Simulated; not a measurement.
The reference is PbSe in the rock salt structure (space group Fm-3m, No. 225; a = 6.218 Å). Axes: x, y, z lie along the cube axes.

All numbers come from PBE (plane waves to 420 eV, PAW, spin-orbit coupling left out).

Strains are applied to the cell and any free atomic positions relax; under biaxial strain the out-of-plane vector relaxes too.

One change was made to it. Results:

| quantity | base | after |
|---|---|---|
| shortest interatomic distance | 310.9 pm | 307.8 pm |
| band gap | 0.43 eV | 0.38 eV |

Q: Which of these changes matches the shifts?
A. biaxial strain −2.00 %, plane normal [001], relaxed out of plane
B. biaxial strain +2.50 %, plane normal [001], relaxed out of plane
C. biaxial strain +1.00 %, plane normal [001], relaxed out of plane
D. biaxial strain −1.00 %, plane normal [001], relaxed out of plane

A: D, biaxial strain −1.00 %, plane normal [001], relaxed out of plane. For comparison, the band gap in the other runs: biaxial strain +2.50 %, plane normal [001], relaxed out of plane gives 0.53 eV; biaxial strain −2.00 %, plane normal [001], relaxed out of plane gives 0.31 eV; biaxial strain +1.00 %, plane normal [001], relaxed out of plane gives 0.48 eV.

Spin-orbit coupling, missing from the scalar runs, can matter with Pb. Gaps are Kohn–Sham eigenvalue differences; semilocal functionals usually give less than the measured gap. Stability against distortions was not tested.

The program is a code for electronic structure.
